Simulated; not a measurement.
System: fluorite PtAl2. Method: PBE (PAW).

Settings: plane-wave cutoff 520 eV, 20×20×20 k mesh, Fermi–Dirac smearing of 0.09 eV (set automatically), scalar-relativistic PAW data made under PBE.

Computed at the level's own relaxed cell.

```
Al2Pt
1.0
    0.00000     2.97311     2.97311
    2.97311     0.00000     2.97311
    2.97311     2.97311     0.00000
Al Pt
2 1
Direct
  0.25000   0.25000   0.25000
  0.75000   0.75000   0.75000
  0.00000   0.00000   0.00000
```

Problem. Give the elastic tensor (Voigt notation, GPa, ions relaxed, in the Cartesian axes of the cell as printed).

Solution. 
```
  171.6   108.2   108.2     0.0     0.0     0.0
  108.2   171.6   108.2     0.0     0.0     0.0
  108.2   108.2   171.6     0.0     0.0     0.0
    0.0     0.0     0.0    44.6     0.0     0.0
    0.0     0.0     0.0     0.0    44.6     0.0
    0.0     0.0     0.0     0.0     0.0    44.6
```

Spin–orbit coupling is not included.

The program is a code for electronic structure.
